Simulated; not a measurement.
Model: C(100) 2x1 dimer surface, 2 rows of 3 dimers, 6 layers, bottom layer H-capped and fixed; cell 10.1 x 7.5 Å; about 4 Å thick over the host's atoms, 24 atoms held. Level of theory: PBE-D3(BJ) (plane waves to 420 eV, PAW). Sampling: 1x2x1 k points. Some slab states were started with spin and the others were run without it. A thicker slab, a larger cell or a denser mesh can move such energies by a tenth of an eV or more. Energies are static: no zero-point or thermal part. Each state was relaxed from one prepared geometry.

One SiF2 a cell is brought to C(100)-2x1. Relaxed result near the molecule:

| atom | x (Å) | y (Å) | z (Å) |
|---|---|---|---|
| C(1) | 2.574 | 0.630 | 6.266 |
| C(3) | 3.064 | 1.886 | 5.573 |
| C(15) | 2.575 | 3.143 | 6.266 |
| C(42) | 6.111 | 0.680 | 6.404 |
| C(43) | 7.724 | 0.647 | 6.295 |
| C(44) | 5.760 | 1.886 | 5.479 |
| C(56) | 6.110 | 3.093 | 6.403 |
| C(57) | 7.724 | 3.126 | 6.295 |
| Si(a0) | 5.697 | 1.887 | 7.820 |
| F(a1) | 4.215 | 1.887 | 8.409 |
| F(a2) | 6.680 | 1.887 | 9.072 |

What is the adsorption energy against the free SiF2 and the slab before, and how much of it is dispersion?

-3.06 eV (negative: bound); the D3 term gives -0.40 eV of it. Bonds to the surface: C(42)-Si(a0) 1.91 Å, C(56)-Si(a0) 1.91 Å.
